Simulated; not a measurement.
Functionals compared on the (11-20) surface of 2H silicon carbide (a metastable polymorph) in its 1x1 cell (cut with top plane 2 C + 2 Si, bottom plane 2 C + 2 Si), relaxed from an ideal cut (the real face may reconstruct), outermost plane spacing 1.55 Å in the ideal cut, in the program (plane waves, PAW). The structure was relaxed with PBE; the other rows are single points on it, each with its references at the same level. Cutoff 420 eV (500 eV for r2SCAN). Ionisation potential less electron affinity is the bulk band gap; PBE's edges come from a band calculation, the others move with the bulk's levels on the slab's mesh. HSE06 used the coarser mesh 3x3x1.

Slab: 32 atoms, C16Si16, 10.8 Å thick at the start; k 5x5x1, smearing 0.025 eV, dipole-corrected; all atoms relaxed; start symmetry kept, larger cells not searched; no spin, no spin-orbit, no U. These notes are the PBE run's.

```
functional  surface energy (J/m²)  ionisation potential (eV)  electron affinity (eV)          rough cost of the single point
----------  ---------------------  -------------------------  ----------------------  --------------------------------------
PBE                          2.58                       5.70                    3.39                                       –
LDA                          2.87                       5.95                    3.76          around 40 core-seconds (rough)
PBEsol                        ___                        ___                     ___  about 40 core-seconds (a rough figure)
RPBE                         2.43                       5.59                    3.24                 roughly 40 core-seconds
r2SCAN                       2.81                       5.91                    3.23  about 80 core-seconds (a rough figure)
HSE06                        2.83                       6.24                    3.04                  roughly 6 core-minutes
```

Q: Complete the blanks.

A: 
- PBEsol, surface energy (J/m²): 2.77
- PBEsol, ionisation potential (eV): 5.73
- PBEsol, electron affinity (eV): 3.58

The program is an electronic-structure code.
